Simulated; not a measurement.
**As: alloy series**

Start from As in the A7 type structure (space group R-3m, No. 166; a = 3.7835 Å, c = 10.1093 Å (hexagonal axes); layered).

The other end (x = 1) is Sb (space group R-3m, No. 166): 29.76 Å³/atom, gap zero.

Sb replaces a fraction x of As; each row is one arrangement (x, atoms in the cell, starting space group or random), fully relaxed.

Method: DFT with PBE-D3(BJ), PAW potentials and a 420 eV plane-wave cutoff, no spin-orbit coupling.

Notes on the quantities. mixing energy: to 0.01 eV only: unlike meshes or grids.

| variant | mixing energy | shortest interatomic distance |
|---|---|---|
| base | – | 2.535 Å |
| x(Sb) = 0.125, 8 atoms, Cm | +0.02 eV/atom | 2.533 Å |
| x(Sb) = 0.375, 8 atoms, Pm | +0.01 eV/atom | 2.556 Å |
| x(Sb) = 0.375, 8 atoms, Cm | +0.06 eV/atom | 2.558 Å |
| x(Sb) = 0.5, 8 atoms, Pm | +0.04 eV/atom | 2.549 Å |
| x(Sb) = 0.625, 8 atoms, Pm | +0.05 eV/atom | 2.609 Å |
| x(Sb) = 0.625, 8 atoms, P1 | +0.01 eV/atom | 2.570 Å |

These are small ordered cells, not random alloys; other orderings at the same x differ. Spin-orbit coupling, missing from the scalar runs, can matter with Sb. Whether these cells are dynamically stable was not tested. All final runs are without spin polarisation. The zero or small gap of SbAs7, Sb3As5, SbAs and Sb5As3 can change with the level of theory.
